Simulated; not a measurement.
# AlP: thickness series

Start from AlP in the zinc blende structure (space group F-43m, No. 216).

```xyz
2
Lattice="0.0000 2.7539 2.7539 2.7539 0.0000 2.7539 2.7539 2.7539 0.0000" Properties=species:S:1:pos:R:3 pbc="T T T"
P      1.3769     1.3769     1.3769
Al     0.0000     0.0000     0.0000
```

Cartesian axes are those of the cell as printed.

Free-standing slabs (2 atom(s) a layer) normal to [110] with 15 Å of vacuum; in-plane cell held at bulk. The relaxed slabs keep the symmetry of the cut: odd ones have a mirror plane through the middle layer (Pmm2), so the single layer stays flat, and even ones are Pmn2_1. Lower-symmetry distortions, which could change the gaps, were not tried. Gap shifts are relative to the bulk crystal at the same level.

Levels (PAW): PBE (420 eV, scalar-relativistic without spin-orbit coupling); r2SCAN (500 eV, without spin-orbit coupling).

The base cell above is that of PBE; each level relaxes its own structures.

```json
[
 {"case": "1 layer", "shift of the gap caused by the change, PBE": "-1.25 eV", "shift of the gap caused by the change, r2SCAN": "(withheld)"},
 {"case": "2 layers", "shift of the gap caused by the change, PBE": "+0.67 eV", "shift of the gap caused by the change, r2SCAN": "(withheld)"},
 {"case": "3 layers", "shift of the gap caused by the change, PBE": "-1.20 eV", "shift of the gap caused by the change, r2SCAN": "(withheld)"},
 {"case": "4 layers", "shift of the gap caused by the change, PBE": "-0.19 eV", "shift of the gap caused by the change, r2SCAN": "-0.14 eV"},
 {"case": "5 layers", "shift of the gap caused by the change, PBE": "-0.58 eV", "shift of the gap caused by the change, r2SCAN": "-0.54 eV"},
 {"case": "6 layers", "shift of the gap caused by the change, PBE": "-0.34 eV", "shift of the gap caused by the change, r2SCAN": "-0.30 eV"},
 {"case": "7 layers", "shift of the gap caused by the change, PBE": "-0.54 eV", "shift of the gap caused by the change, r2SCAN": "-0.50 eV"}
]
```

Question: Some entries are withheld; estimate them.

Answer: 
- 1 layer, shift of the gap caused by the change, r2SCAN: -1.26 eV
- 2 layers, shift of the gap caused by the change, r2SCAN: +0.73 eV
- 3 layers, shift of the gap caused by the change, r2SCAN: -1.22 eV

The two levels differ by at most about 0.06 eV. They put the cases in the same order.

No phonon test of stability was made.
